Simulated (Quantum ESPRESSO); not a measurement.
**Variants of one calculation on Fe2HgO4 (C2/c, 14 atoms in the cell)**

```xyz
14
Lattice="4.4482 -4.4727 0.0000 4.4482 4.4727 0.0000 -4.4457 0.0000 4.4536" Properties=species:S:1:pos:R:3 pbc="T T T"
Fe     2.2253     0.0000     2.2268
Fe     4.4482     0.0000     0.0000
Fe     0.0012     2.2364     2.2268
Fe     2.2241    -2.2364     0.0000
Hg     3.3367     3.3558     1.1134
Hg     1.1139    -3.3558     3.3402
O      2.0504     2.0532     2.4013
O      2.4002    -2.0532     2.0523
O      0.1773     2.0532     4.2791
O      4.2733    -2.0532     0.1745
O      0.1762     0.1837     2.4018
O      4.2744    -0.1837     2.0518
O      2.0515     0.1837     4.2786
O      2.3991    -0.1837     0.1750
```
Moments meant for the start (each program seeds them in its own way; μB, in the order of the atoms Fe Fe Fe Fe Hg Hg O O O O O O O O): 4.0 4.0 4.0 4.0 0.0 0.0 0.0 0.0 0.0 0.0 0.0 0.0 0.0 0.0.

Base run A: PBEsol, GBRV 1.5 ultrasoft (PBESOL) pseudopotentials in Quantum ESPRESSO, self-consistent single point.

Its settings: ecutwfc = 50 Ry; ecutrho = 400 Ry; occupations = smearing; smearing = fd; degauss = 0.000734986 Ry; nspin = 2; potentials = {Fe: fe_pbesol_v1.5.uspp.F.UPF, Hg: hg_pbesol_v1.uspp.F.UPF, O: o_pbesol_v1.2.uspp.F.UPF}; K_POINTS = automatic 3 3 3 0 0 0; conv_thr = 1e-10 Ry; mixing_beta = 0.4.

The starting cell comes from a database of computed structures (which also holds hypothetical and non-ambient phases and stackings), without a prior relaxation at this level. The magnetic order is the one reached from the typed start; others were not searched systematically. In the base run, with a pressure of about -7 GPa the cell is away from its equilibrium volume at this level. Without a gap this mesh is coarse (it stands for a supercell whose shortest vector is 19 Å).

ΔF is the free energy per atom less that of run A. A dash stands where there is no value to compare (another energy zero or no entropy term, no result, no spin, no clean gap, or a mesh too coarse for one). Total energies depend on the potentials, the functional and any Hubbard or dispersion term, so they are compared only between runs that share all of them.

Run A gave: pressure (GPa) -7.07; largest force (eV/Å) 0.094; size of the net moment (μB/atom) 1.38; k-points 10.

Runs:
- B: pseudopotentials: {Fe: fe_pbesol_v1.5.uspp.F.UPF, Hg: hg_pbesol_v1.uspp.F.UPF, O: o_pbesol_v1.2.uspp.F.UPF} → {Fe: fe_pbe_v1.5.uspp.F.UPF, Hg: hg_pbe_v1.uspp.F.UPF, O: o_pbe_v1.2.uspp.F.UPF}; input_dft: default → wc [Wu-Cohen GGA]
- C: lattice scaled by 0.985; ecutwfc: 50 Ry → 30 Ry; ecutrho: 400 Ry → 240 Ry
- D: nosym: default → true
- E: larger starting moments, parallel as in A (Fe: 4.0 → 6.0 μB)
- F: ecutrho: 400 Ry → 500 Ry
- G: ecutwfc: 50 Ry → 40 Ry; ecutrho: 400 Ry → 320 Ry

Task: What does run G change against A?

Result: The free energy rises by 4.7 meV/atom, the pressure goes from -7.07 to -6.80 GPa, the largest force moves little (0.094 to 0.095 eV/Å) and the size of the net moment stays at 1.38 μB/atom.

Task: What does run B change against A?

Result: The pressure goes from -7.07 to -6.18 GPa, the largest force goes from 0.094 to 0.130 eV/Å and the size of the net moment moves little (1.38 to 1.40 μB/atom).

```tsv
run	ΔF (meV/atom)	pressure (GPa)	largest force (eV/Å)	size of the net moment (μB/atom)	k-points
A	0.00	-7.07	0.094	1.38	10
B	–	-6.18	0.130	1.40	10
C	125.6	-18.18	0.142	1.30	10
D	0.00	-7.07	0.094	1.38	14
E	0.00	-7.07	0.094	1.38	10
F	0.19	-7.04	0.095	1.38	10
G	4.7	-6.80	0.095	1.38	10
```
